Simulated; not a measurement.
Take BN in the zinc blende structure (space group F-43m, No. 216; a = 3.6247 Å) as the base. Axes: x, y, z lie along the cube axes.

Level of theory: plane-wave PAW DFT at the PBE level (unnamed code 420 eV), scalar-relativistic without spin-orbit coupling.

For the base:

| Quantity | Result |
|---|---|
| Valley order | X along ⟨100⟩ 4.46 eV |
| Shortest interatomic distance | 1.570 Å |
| Valence-band top at Γ | 0.00, 0.00, 0.00 eV |
| Electron mass | 0.91 mₑ along k, 0.30 mₑ across (at X) |

Perturbation: uniaxial strain ε_zz = +1.50 %, all other strain components held at zero, atoms relaxed at fixed cell.

How does this affect the valley order?

The valley order (the lowest conduction-band minima on the path, energy above the VBM, named in the base's zone) goes from X along ⟨100⟩ 4.46 eV to X along [010] 4.31 eV; X along [001] 4.57 eV.

What happens to the shortest interatomic distance?

The shortest interatomic distance goes up by 0.0079 Å (1.570 Å → 1.577 Å).

What does the calculation give for the stress after the change?

The stress (xx, yy, zz, yz, xz, xy; compression positive) comes out as (-2.33, -2.33, -11.47, 0.00, 0.00, 0.00) GPa.

How does this affect the valence-band top at Γ?

The valence-band top at Γ (three highest levels, from the VBM) becomes 0.00, 0.00, -0.15 eV (base: 0.00, 0.00, 0.00 eV).

What does the calculation give for the electron mass after the change?

The electron mass remains 0.91 mₑ along k, 0.30 mₑ across (at X).

The levels and masses belong to the bands next to the band gap. Masses are band curvatures over ±0.01 Å⁻¹ around the edge. Along k means along the line from Γ to the band edge. Whether these cells are dynamically stable was not tested.
